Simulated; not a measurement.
The complex W vacancy + H interstitial + H interstitial in bcc W (the W site; off centre in the vacancy; off centre in the vacancy) and its isolated parts, neutral cells.

Calculation: PBE, PAW (plane waves to 420 eV). Cell and caveats: 54-site cell; 4×4×4 shifted k-points; no spin–orbit coupling; energies good to tenths of an eV; the relaxation kept the symmetry of the starting site.

| defect | charge | E_f, elements as references (eV) |
|---|---|---|
| W vacancy | 0 | 3.11 |
| H interstitial | 0 | 0.90 |
| H interstitial | 0 | 0.90 |
| W vacancy + H interstitial + H interstitial | 0 | 2.61 |

Binding energy, the parts less the complex: 3.11 + 0.90 + 0.90 − (2.61) = 2.30 eV, bound.
